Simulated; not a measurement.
A bare Fe wire along [100], 5 atoms a period, stretched and compressed along its axis from its relaxed period of 2.650 Å, atoms relaxed at each length.

Method: PBE (plane waves to 420 eV, PAW). Mesh 1×1×22. Collinear spin, started with parallel moments, and moments remain. One-dimensional cell, images about 11 Å apart. An idealised model, cut from the bulk lattice. It keeps the symmetry and period of its start, so it need not be a minimum against all distortions. No Hubbard term is applied. Fermi–Dirac width 0.05 eV. Buckling under compression is shut out by symmetry and the short period. Energies are free energies at a Fermi–Dirac width of 0.05 eV, from the unstrained cell.

| strain (%) | energy (meV a period) | axial force (nN) |
|---|---|---|
| -3.0 | … | … |
| -1.5 | +8 | -0.64 |
| 0.0 | 0 | 0.00 |
| +1.5 | +7 | +0.54 |
| +3.0 | +26 | +0.92 |
| +6.0 | … | … |

Fill in the missing entries.


- +6.0, energy (meV a period): +75
- +6.0, axial force (nN): +0.99
- -3.0, energy (meV a period): +31
- -3.0, axial force (nN): -1.17
